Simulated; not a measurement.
Gap of wurtzite InP, (11-20) cell, strained to GaAs (InP held in this type, which need not be the stable form; held in plane at the lattice of GaAs), on one geometry relaxed at PBE.

Methods: r2SCAN (plane waves to 500 eV, PAW); HSE06 (plane waves to 420 eV, PAW). Geometries and values that name no level are of the first. No spin–orbit coupling. Its k-point mesh 5×5×7, Fermi–Dirac width 0.01 eV. HSE06 ran on meshes of its own (3×3×5); its edges and gaps are taken over the mesh and over extra points off it, mostly where PBE has its edges.

| level | gap (eV) |
|---|---|
| r2SCAN | ___ |
| HSE06 | 1.40 |

**Question.** Complete the blanks.

**Answer.** 
- r2SCAN, gap (eV): 1.09
